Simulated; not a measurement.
A self-consistent single point of a (111) slab of Na2Te (cut from a parent of space group no. 225; 6 atoms in the cell) with the unnamed code.

Level of theory: LDA (PW92), default PAW files made with PBE (plane waves; the unnamed code).

```
Na2Te
1.0
    5.15322     0.00000     0.00000
    2.57661     4.46282     0.00000
    0.00000     0.00000    20.31140
Na Te
4 2
Direct
  0.00000   0.00000   0.34463
  0.66667   0.66667   0.44821
  0.33333   0.33333   0.55179
  0.00000   0.00000   0.65537
  0.33333   0.33333   0.39642
  0.66667   0.66667   0.60358
```

Reference input (self-consistent single point, DFT, LDA (PW92), plane waves, default PAW files made with PBE): basis.ecutwfc = 420 eV; kpoints.mp_grid.grid = 5 5 1; hamiltonian.xc = lda; hamiltonian.pseudopotentials = {kind: paw} (the program's default PAW files); scf.occupations.method = fermi_dirac; scf.occupations.width = 0.02 eV. This run's input differs from it in these lines:

Unnamed-code input:
```diff
@@ -13,3 +13,3 @@
 basis:
-  ecutwfc: 420.0
+  ecutwfc: 355.0
 kpoints:
```

Output, abridged:

```
SCF iter   1: F=—  HF=-19525.581659 eV  |F-HF|=—  |Δ(HF+E_count)|=         —  Δρ=3.75e-3  dr2=2.97e-2  ethr=1.77e-3  ⟨swp⟩=10.4  Hψ=881  notcnv=0
all-band conjugate gradients solve this SCF's bands
preconditioner: auto → Resta (q_TF=auto, 1.979 Å⁻¹)
SCF iter   2: F=—  HF=-19525.565809 eV  |F-HF|=—  |Δ(HF+E_count)|=   1.58e-2  Δρ=1.08e-3  dr2=3.24e-3  ethr=4.37e-5  ⟨swp⟩=2.6  Hψ=447  notcnv=0  defer=12
   [... lines left out ...]
SCF iter   4: F=—  HF=-19525.565846 eV  |F-HF|=—  |Δ(HF+E_count)|=   1.00e-4  Δρ=6.52e-5  dr2=9.05e-5  ethr=7.03e-7  ⟨swp⟩=2.6  Hψ=248  notcnv=0  defer=12
SCF iter   5: F=—  HF=-19525.565838 eV  |F-HF|=—  |Δ(HF+E_count)|=   7.31e-6  Δρ=1.64e-5  dr2=1.88e-6  ethr=1.33e-7  ⟨swp⟩=2.0  Hψ=310  notcnv=0  defer=12
SCF iter   6: F=—  HF=-19525.565839 eV  |F-HF|=—  |Δ(HF+E_count)|=   9.92e-7  Δρ=6.58e-6  dr2=2.26e-7  ethr=2.76e-9  ⟨swp⟩=2.0  Hψ=233  notcnv=0  defer=12
SCF iter   7: F=-19525.565839 eV  HF=-19525.565839 eV  |F-HF|=9.41e-9  |Δ(HF+E_count)|=   1.53e-7  Δρ=1.10e-6  dr2=1.13e-8  ethr=1.47e-10  ⟨swp⟩=11.4  Hψ=885  notcnv=0
SCF 1 converged in 7 iterations: F = -19525.565839 eV  dr2 = 1.13e-8
Free energy (F): -19525.565839 eV
Internal energy: -19525.565839 eV  (E = F + TS)
E sigma→0 (E₀):  -19525.565839 eV
Fermi energy:    -0.286356 eV
--- Forces (eV/Å), atoms counted from 1 ---
  atom   1  Na     0.00000000    -0.00000000     0.29573220
  atom   2  Na    -0.00000000     0.00000000     0.03606214
  atom   3  Na     0.00000000    -0.00000000    -0.03606214
  atom   4  Na     0.00000000     0.00000000    -0.29573220
  atom   5  Te     0.00000000    -0.00000000    -0.12956905
  atom   6  Te    -0.00000000     0.00000000     0.12956905
--- Stress (GPa, compression-positive) ---
       -0.994059      -0.000000      -0.000000
       -0.000000      -0.994059       0.000000
       -0.000000       0.000000      -0.479240
  P = ⅓ Tr σ = -0.8225 GPa (-8.225 kbar)
  The stress holds the Pulay correction. Without it, at fixed plane waves, as pw.x and ABINIT print it: P = -0.8826 GPa
```

The run converged in 7 iterations. Against the reference run the free energy rises by 1.9 meV/atom, the largest force stays at 0.296 eV/Å and the gap on the mesh stays at 1.896 eV.

The starting cell comes from a database of computed structures (which also holds hypothetical and non-ambient phases and stackings), without a prior relaxation at this level. The slab is cut from that crystal, and its faces are unrelaxed. Its lattice was rescaled by up to half a per cent. Spin-orbit coupling is off. Spin polarisation is off, though cut faces can carry moments; a gap of a slab can lie between surface states. The cutoff lies below the one recommended for these files.
